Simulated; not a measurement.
Data:

```yaml
crystal:
  lattice:
    - [3.34243, 0.00000, 0.00000]
    - [1.67121, 2.89463, 0.00000]
    - [0.00000, 0.00000, 13.02343]
  atoms:
    - { symbol: Mo, position: [0.33333, 0.33333, 0.25000] }
    - { symbol: Mo, position: [0.66667, 0.66667, 0.75000] }
    - { symbol: Se, position: [0.33333, 0.33333, 0.62369] }
    - { symbol: Se, position: [0.66667, 0.66667, 0.12369] }
    - { symbol: Se, position: [0.66667, 0.66667, 0.37631] }
    - { symbol: Se, position: [0.33333, 0.33333, 0.87631] }
```

No spin polarisation.

The values are results of r2SCAN+rVV10, without spin-orbit coupling, not measurements. Γ-centred 11×11×3 mesh, Fermi–Dirac width 0.05 eV.

**Question.** Predict the band gap.

**Answer.** 0.94 eV.

**Question.** Predict the smallest direct gap.

**Answer.** 1.38 eV.

The cells carry an imposed strain or load. Whether these cells are dynamically stable was not tested. The cell was made from MoSe2 in the 2H-MoS2 type structure (space group P6_3/mmc, No. 194; layered, stacked along the Cartesian z axis) by this change: biaxial strain +1.12 %, plane normal [001], relaxed out of plane.
